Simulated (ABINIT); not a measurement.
**ABINIT run on LaC2 (Imm2, 3 atoms in the cell): self-consistent single point**

Method: PBEsol, norm-conserving pseudopotentials (PseudoDojo nc-sr-04 PBEsol standard) (plane waves; ABINIT).

The input file:

```
# LaC2, PseudoDojo nc-sr-04 PBEsol standard
pp_dirpath "./"
pseudos "La.upf, C.upf"
acell 3*1.0
rprim
        -3.7890936319    4.6153726005    5.1565466989
         3.7890936319   -4.6153726005    5.1565466989
         3.7890936319    4.6153726005   -5.1565466989
natom 3
ntypat 2
znucl 57 6
typat 1 2 2
xcart
        -0.0000000000   -0.0000000000    0.0944885617
        -0.0000000000    1.2297198757    5.1565466989
         3.7890936319    3.3856527248   -0.0000000000
ecut 55
ixc -116133
occopt 7
tsmear 0.1 eV
nband 15
kptopt 1
ngkpt 5 5 5
nshiftk 1
shiftk 0 0 0
nstep 100
tolvrs 1.0e-11
prtwf 0
prtden 0
```

The program printed (abridged):

```
 Symmetries : space group Im m 2 (# 44); Bravais oI (body-center ortho.)

 -outvars: echo values of preprocessed input variables --------
            acell      1.0000000000E+00  1.0000000000E+00  1.0000000000E+00 Bohr
             ecut      5.50000000E+01 Hartree
              ixc     -116133
         kptrlatt        5    0    0      0    5    0      0    0    5
          kptrlen      3.78909363E+01
            natom           3
            nband          15
            ngfft          54      54      54
             nkpt          27
            nstep         100
             nsym           4
           ntypat           2
           occopt           7
            rprim     -3.7890936319E+00  4.6153726005E+00  5.1565466989E+00
                       3.7890936319E+00 -4.6153726005E+00  5.1565466989E+00
                       3.7890936319E+00  4.6153726005E+00 -5.1565466989E+00
          spgroup          44
           tolvrs      1.00000000E-11
           tsmear      3.67493254E-03 Hartree
            typat      1  2  2
             xred      9.1619999990E-03  9.1619999990E-03  0.0000000000E+00
                       6.3322000000E-01  5.0000000000E-01  1.3322000000E-01
                       3.6678000000E-01  5.0000000000E-01  8.6678000000E-01
            znucl       57.00000    6.00000

== DATASET  1 ==================================================================

 Real(R)+Recip(G) space primitive vectors, cartesian coordinates (Bohr,Bohr^-1):
 R(1)= -3.7890936  4.6153726  5.1565467  G(1)=  0.0000000  0.1083336  0.0969641
 R(2)=  3.7890936 -4.6153726  5.1565467  G(2)=  0.1319577  0.0000000  0.0969641
 R(3)=  3.7890936  4.6153726 -5.1565467  G(3)=  0.1319577  0.1083336  0.0000000
 Unit cell volume ucvol=  3.6071238E+02 bohr^3
 Angles (23,13,12)=  1.22596215E+02  1.08396842E+02  9.83771290E+01 degrees

 getcut: wavevector=  0.0000  0.0000  0.0000  ngfft=  54  54  54
         ecut(hartree)=     55.000   => boxcut(ratio)=   2.05073

12 -116133 3 -1 1812                          pspcod,pspxc,lmax,lloc,mmax
     nproj     2     2     2     2

12 -116133 1 -1 1248                          pspcod,pspxc,lmax,lloc,mmax
     nproj     2     2     0     0

   7.17886614E+02                                ecore*ucvol(ha*bohr**3)

_setup2: Arith. and geom. avg. npw (full set) are    7027.016    7027.007

--- !BeginCycle
solver: {iscf: 7, nstep: 100, nline: 4, wfoptalg: 0, }
tolerances: {tolvrs: 1.00E-11, }
...

     iter   Etot(hartree)      deltaE(h)  residm     vres2
 ETOT  1  -46.945477042039    -4.695E+01 6.237E-02 1.945E+03
 ETOT  2  -47.061823044964    -1.163E-01 1.146E-01 8.521E+02
 ETOT  3  -47.127824454154    -6.600E-02 4.363E-02 1.862E+00
 ETOT  4  -47.128852253157    -1.028E-03 2.927E-02 1.531E-01
 ETOT  5  -47.129090300049    -2.380E-04 2.968E-02 4.860E-02
 ETOT  6  -47.129177307301    -8.701E-05 1.817E-02 4.787E-03
   [... 41 lines left out ...]
 ETOT 48  -47.129237213227     3.411E-13 4.658E-04 5.670E-10
 ETOT 49  -47.129237213228    -3.268E-13 2.972E-04 5.614E-10
 ETOT 50  -47.129237213228     1.421E-13 3.708E-04 2.913E-10
 ETOT 51  -47.129237213227     4.263E-13 2.669E-04 1.681E-11
 ETOT 52  -47.129237213229    -1.641E-12 3.290E-04 6.503E-12

 At SCF step   52       vres2   =  6.50E-12 < tolvrs=  1.00E-11 =>converged.

 Cartesian components of stress tensor (hartree/bohr^3)
  sigma(1 1)=  1.06808356E-04  sigma(3 2)=  0.00000000E+00
  sigma(2 2)=  1.63340569E-04  sigma(3 1)=  0.00000000E+00
  sigma(3 3)=  1.50900331E-04  sigma(2 1)=  0.00000000E+00

 ----iterations are completed or convergence reached----

 reduced coordinates (array xred) for    3 atoms
       0.009161999999      0.009161999999      0.000000000000
       0.633220000002      0.500000000000      0.133220000002
       0.366779999998      0.500000000000      0.866779999998
 cartesian forces (eV/Angstrom) at end:
    1     -0.00000000000000    -0.00000000000000    -0.32248487791743
    2      0.00000000000000    -0.18957198320108     0.16124243895872
    3     -0.00000000000000     0.18957198320108     0.16124243895872
 frms,max,avg= 1.5911904E-01 3.2248488E-01   0.000E+00  0.000E+00 -4.735E-08 e/A
 length scales=  1.000000000000  1.000000000000  1.000000000000 bohr
              =  0.529177208590  0.529177208590  0.529177208590 angstroms
 Fermi (or HOMO) energy (hartree) =   0.26600   Average Vxc (hartree)=  -0.38104
 Eigenvalues (hartree) for nkpt=  27  k points:
 kpt#   1, nband= 15, wtk=  0.00800, kpt=  0.0000  0.0000  0.0000 (reduced coord)
  -0.93522   -0.33407   -0.32978   -0.32577   -0.27682    0.06688    0.08845    0.13931
   0.15014    0.20568    0.24182    0.32942    0.33008    0.33117    0.34794
      occupation numbers for kpt#   1
   2.00000    2.00000    2.00000    2.00000    2.00000    2.00000    2.00000    2.00000
   2.00000    2.00000    2.00000    0.00000    0.00000    0.00000    0.00000
 prteigrs : prtvol=0 or 1, do not print more k-points.

--- !EnergyTerms
comment             : Components of total free energy in Hartree
kinetic             :  1.64823430440982E+01
hartree             :  5.81232267556018E+00
xc                  : -1.24850349825940E+01
Ewald energy        : -3.81911104805387E+01
psp_core            :  1.99019121078168E+00
local_psp           : -2.40367680285588E+01
non_local_psp       :  3.29898538501818E+00
internal            : -4.71290711762332E+01
'-kT*entropy'       : -1.66036995641688E-04
total_energy        : -4.71292372132288E+01
total_energy_eV     : -1.28245176483817E+03
band_energy         : -3.39802121131598E+00
...

-Cartesian components of stress tensor (GPa)         [Pressure= -4.1292E+00 GPa]
- sigma(1 1)=  3.14240980E+00  sigma(3 2)=  0.00000000E+00
- sigma(2 2)=  4.80564464E+00  sigma(3 1)=  0.00000000E+00
- sigma(3 3)=  4.43964028E+00  sigma(2 1)=  0.00000000E+00

 Calculation completed.
```

The run converged in 52 iterations.

The starting cell comes from a database of computed structures (which also holds hypothetical and non-ambient phases and stackings), without a prior relaxation at this level. Its lattice was rescaled by up to half a per cent. One atom was moved a little off its site on purpose. With a pressure of about -4 GPa the cell is away from its equilibrium volume at this level.

Cost on one core of a shared machine: roughly 5 min.
